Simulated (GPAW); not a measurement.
## A self-consistent single point of YP (Fm-3m, 2 atoms in the cell) with GPAW

Method: LDA (Perdew-Wang 92), GPAW PAW datasets LDA (gpaw-data 1.0.1) (plane waves; GPAW).

Input:

```python
from ase import Atoms
from ase.units import GPa
from gpaw import GPAW

atoms = Atoms(['Y', 'P'],
              cell=[[0.000000, 2.840705, 2.840705],
                    [2.840705, 0.000000, 2.840705],
                    [2.840705, 2.840705, 0.000000]],
              positions=[[0.000000, 0.000000, 0.000000],
                         [2.840705, 2.840705, 2.840705]],
              pbc=True)

calc = GPAW(mode={'name': 'pw', 'ecut': 600},
            xc='LDA',
            kpts=(13, 13, 13),
            occupations={'name': 'methfessel-paxton', 'width': 0.272, 'order': 0},
            nbands=-10,
            convergence={'density': 1e-05, 'energy': 1e-05},
            symmetry={'symmorphic': False, 'tolerance': 0.0005},
            maxiter=150)

atoms.calc = calc

energy = atoms.get_potential_energy()
print('Energy (eV):', round(energy, 6))
forces = atoms.get_forces()
print('Forces (eV/Ang):')
print(forces.round(5))
stress = atoms.get_stress()
print('Stress (GPa, Voigt):', (stress / GPa).round(4))
```

Log, with long lists cut:

```
Input parameters:
  convergence: {density: 1e-05,
                energy: 1e-05}
  kpts: [13 13 13]
  maxiter: 150
  mode: {ecut: 600,
         name: pw}
  nbands: -10
  occupations: {name: methfessel-paxton,
                order: 0,
                width: 0.272}
  symmetry: {symmorphic: False,
             tolerance: 0.0005}

species:
  Y:
    name: Yttrium
    Z: 39.0
    valence: 11
    core: 28
    charge: 0.0
    file: Y.LDA.gz

    # Using partial waves for Y as LCAO basis

  P:
    name: Phosphorus
    Z: 15.0
    valence: 5
    core: 10
    charge: 0.0
    file: P.LDA.gz

    # Using partial waves for P as LCAO basis

Reference energy: -101260.492231  # eV

Spin-paired calculation

Convergence criteria:
 Maximum [total energy] change in last 3 cyles: 1e-05 eV / valence electron
 Maximum integral of absolute [dens]ity change: 1e-05 electrons / valence electron
 Maximum integral of absolute [eigenst]ate change: 4e-08 eV^2 / valence electron
 Maximum number of scf [iter]ations: 150

Symmetries present (total): 48
Symmetries with fractional translations: 0
2197 k-points: 13 x 13 x 13 Monkhorst-Pack grid
84 k-points in the irreducible part of the Brillouin zone
       k-points in crystal coordinates                weights
   0:     0.00000000    0.00000000    0.00000000          1/2197
   1:     0.07692308    0.07692308    0.00000000          6/2197
   2:     0.07692308    0.07692308    0.07692308          8/2197
   [... 7 lines left out ...]
          ...
  83:     0.46153846    0.46153846    0.46153846          8/2197

Wave functions: Plane wave expansion
  Cutoff energy: 600.000 eV
  Number of coefficients (min, max): 1471, 1548
  Pulay-stress correction: 0.000000 eV/Ang^3 (de/decut=0.000000)

Occupation numbers: Methfessel-Paxton:
  width: 0.2720  # eV
  order: 0

Eigensolver

Densities:
  Coarse grid: 24*24*24 grid
  Fine grid: 48*48*48 grid
  Total Charge: 0.000000

Density mixing:
  Method: separate
  Backend: pulay
  Linear mixing parameter: 0.05
  old densities: 5
  Damping of long wavelength oscillations: 50

Hamiltonian:
  XC and Coulomb potentials evaluated on a 48*48*48 grid
  External potential:
    NoExternalPotential

Number of atoms: 2
Number of atomic orbitals: 17
Number of bands in calculation: 18
Number of valence electrons: 16
Bands to converge: occupied

Density initialized from atomic densities
  17 bands from LCAO basis set
  1 band from random numbers

Atomic positions and initial magnetic moments

Positions:
   0 Y      0.000000    0.000000    0.000000    ( 0.0000,  0.0000,  0.0000)
   1 P      2.840705    2.840705    2.840705    ( 0.0000,  0.0000,  0.0000)

Unit cell:
           periodic     x           y           z      points  spacing
  1. axis:    yes    0.000000    2.840705    2.840705    24     0.1367
  2. axis:    yes    2.840705    0.000000    2.840705    24     0.1367
  3. axis:    yes    2.840705    2.840705    0.000000    24     0.1367

  Lengths:   4.017364   4.017364   4.017364
  Angles:   60.000000  60.000000  60.000000

Effective grid spacing dv^(1/3) = 0.1491

     iter     time        total  log10-change:
                         energy   eigst   dens
iter:   1 --:--:--   -15.059313
iter:   2 --:--:--   -14.956185   -2.04  -1.06
iter:   3 --:--:--   -14.636869   -1.97  -1.11
iter:   4 --:--:--   -14.640986   -3.70  -1.47
iter:   5 --:--:--   -14.640654   -3.07  -1.51
iter:   6 --:--:--   -14.640386   -4.85  -2.65
iter:   7 --:--:--   -14.640037   -4.80  -2.95
iter:   8 --:--:--   -14.640022   -5.50  -3.25
iter:   9 --:--:--   -14.640027c  -6.68  -3.50
iter:  10 --:--:--   -14.640028c  -6.65  -3.75
iter:  11 --:--:--   -14.640027c  -7.91c -4.67
iter:  12 --:--:--   -14.640027c  -9.25c -4.93
iter:  13 --:--:--   -14.640027c  -9.26c -4.92
iter:  14 --:--:--   -14.640027c  -9.51c -4.95
iter:  15 --:--:--   -14.640027c  -9.63c -5.33c

Converged after 15 iterations.

Dipole moment: (0.000000, 0.000000, 0.000000) |e|*Ang

Energy contributions relative to reference atoms: (reference = -101260.492231)

Kinetic:         +7.162787
Potential:       -7.878480
External:        +0.000000
XC:             -13.719822
Entropy (-ST):   -0.008524
Local:           -0.200251
SIC:             +0.000000
--------------------------
Free energy:    -14.644290
Extrapolated:   -14.640027

Showing only first 2 kpts
 Kpt  Band  Eigenvalues  Occupancy
  0     6      7.01235    0.02370
  0     7      7.01235    0.02370
  0     8      8.03203    0.00000
  0     9      8.03203    0.00000

  1     6      6.71251    0.48205
  1     7      6.71251    0.48205
  1     8      7.86961    0.00000
  1     9      8.51237    0.00000

Fermi level: 6.57730

No gap
No difference between direct/indirect transitions
Energy (eV): -14.640027

Forces in eV/Ang:
  0 Y     0.00000    0.00000    0.00000
  1 P     0.00000   -0.00000   -0.00000

Stress tensor:
     0.035851     0.000000     0.000000
     0.000000     0.035851    -0.000000
     0.000000    -0.000000     0.035851
Stress (GPa, Voigt): [ 5.744  5.744  5.744 -0.     0.     0.   ]
```

The run converged in 15 iterations. GPAW prints stress with tension positive.

The starting cell comes from a database of computed structures (which also holds hypothetical and non-ambient phases and stackings), without a prior relaxation at this level. With a pressure of about -6 GPa the cell is away from its equilibrium volume at this level.

Cost on one core of a shared machine: roughly 60 s.
